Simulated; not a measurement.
Starting structure for S on the 1x1 (10-10) surface of wurtzite GaN (cut with top plane Ga + N), one in a 2x1 cell, started at the site 'hollow Ga'.

Host crystal: wurtzite GaN, with a band gap (PBE, scalar-relativistic without spin-orbit coupling).

```xyz
33
Lattice="6.4370 0.0000 0.0000 0.0000 5.2431 0.0000 0.0000 0.0000 28.5000" Properties=species:S:1:pos:R:3 pbc="T T T"
Ga     1.6092     5.3905     9.8846
Ga     4.8277     5.3905     9.8846
N      1.6092     1.9573     9.6229
N      4.8277     1.9573     9.6229
Ga     0.0000     2.5832    10.4285
Ga     3.2185     2.5832    10.4285
N      0.0000     4.5528    10.5107
N      3.2185     4.5528    10.5107
Ga     0.0000     5.2433    12.4420
Ga     3.2185     5.2433    12.4420
N      0.0000     1.9626    12.3899
N      3.2185     1.9626    12.3899
Ga     1.6092     2.5945    13.2937
Ga     4.8277     2.5945    13.2937
N      1.6092     4.5739    13.3201
N      4.8277     4.5739    13.3201
Ga     1.6092     5.2160    15.2063
Ga     4.8277     5.2160    15.2063
N      1.6092     1.9523    15.1799
N      4.8277     1.9523    15.1799
Ga     0.0000     2.6217    16.0580
Ga     3.2185     2.6217    16.0580
N      0.0000     4.5842    16.1101
N      3.2185     4.5842    16.1101
Ga     0.0000     5.2047    18.0715
Ga     3.2185     5.2047    18.0715
N      0.0000     1.9312    17.9893
N      3.2185     1.9312    17.9893
Ga     1.6092     2.7690    18.6154
Ga     4.8277     2.7690    18.6154
N      1.6092     4.5788    18.8771
N      4.8277     4.5788    18.8771
S      0.8046     0.6335    20.1571
```

These are PBE (plane waves to 420 eV, PAW) values and carry that method's errors.

Set-up: 33 atoms, 9.3 Å thick at the start under the adsorbate (thin: gaps and levels are the slab's own); mesh 3x4x1; 0.01 eV smearing; dipole correction on; 16 atoms held, the rest relaxed; no symmetry held; spin-polarised, no spin-orbit, no U, no dispersion correction. Held atoms (counted from 1): 1, 2, 3, 4, 5, 6, 7, 8, 9, 10, 11, 12, 13, 14, 15, 16.

Task: Which atoms move most when this structure relaxes, how far, and what energy is gained?

Result: the energy falls by 2.18 eV; the adsorbate paired with a surface N atom. The run ends with a moment of 0.0 μB a cell. At the end it is bonded to Ga + N. In PBE it is, or lies within 0.03 eV of, the lowest of the starts that converged. Moves over a fifth of the largest (Å, atoms counted from 1):

| atom | Δx | Δy | Δz |
|---|---|---|---|
| S33 | 0.80 | -0.13 | 0.26 |
| Ga29 | 0.00 | -0.30 | 0.40 |

Path of the relaxation:

```
step  E − E_final (eV)
----  ----------------
1                2.183
2                1.063
3                0.399
4                0.121
5                0.018
6                0.001
8                0.000
```
